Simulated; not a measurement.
```xyz
24
Lattice="4.4279 0.0000 0.0000 0.0000 6.2572 0.0000 0.0000 0.0000 28.6706" Properties=species:S:1:pos:R:3 pbc="T T T"
Sn     0.0000    -0.1252    -0.0680
Sn     2.2139     1.5882    -0.0371
Sn     2.2139     2.8573     2.4976
Sn     0.0000     4.5805     2.3630
Sn     0.0000    -0.2480     4.8421
Sn     2.2139     1.4647     4.9760
Sn     2.2139     2.8834     7.4472
Sn     0.0000     4.5943     7.3254
Sn     0.0000    -0.2452     9.8008
Sn     2.2139     1.4657     9.9226
Sn     2.2139     2.8807    12.4058
Sn     0.0000     4.5933    12.2720
Sn     0.0000    -0.2714    14.7503
Sn     2.2139     1.4518    14.8850
Sn     2.2139     3.0034    17.3159
Sn     0.0000     4.7168    17.2851
Hg     0.0000     0.1509    19.4228
Se     2.2139     1.8196    19.6874
Hg     2.2139     3.5331    21.9125
Se     0.0000     5.0586    21.8415
Hg     0.0000     0.4045    24.0061
Se     2.2139     1.9300    24.0771
Hg     2.2139     3.2796    26.4958
Se     0.0000     4.9482    26.2312
```

Computed with PBE (plane waves to 420 eV, PAW). Spin–orbit coupling is left out; with elements this heavy it can move edges by tenths of an eV. Its k-point mesh 7×5×1, Fermi–Dirac width 0.01 eV.

Problem. This cell holds two materials in layers. Name them, and give its gap.

Solution. A (110) superlattice of 8 layers of Sn and 4 of HgSe (Sn in the diamond type, HgSe in zinc blende), in-plane lattice that of HgSe; the cell holds Sn16Hg4Se4.
- strain of bulk Sn held on this lattice, in plane and along the normal = -5.95 and -6.02 %, then +5.49 %
- PBE gap of the superlattice over the mesh and listed points off it = closed, bands overlapping by 0.6 eV
